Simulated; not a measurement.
The starting structures come from a database of crystals and need not be the phases stable at ambient conditions.

 Where the default PAW files enter, the runs use the earlier of the program's two default sets.

Crystal: ScCuO2 (P6_3/mmc, not sure to be the ambient phase, 8 atoms a cell, 12.8 Å³ an atom); both levels run on this one cell.

Complex bands along the normal of (001) by the program (plane waves, PAW, no spin-orbit coupling). r2SCAN gives a gap of 2.57 eV and a slowest mid-gap decay of 0.330 1/Å.

Q: What does PBE give on the same cell, and what does that do to the current through 2 nm?

A: Gap 2.35 eV, κ = 0.312 1/Å. The mid-gap transmission through 2 nm changes by exp(2 × 20 × (0.330 − 0.312)) = a factor of 2.1 against r2SCAN.

The program is a first-principles code.
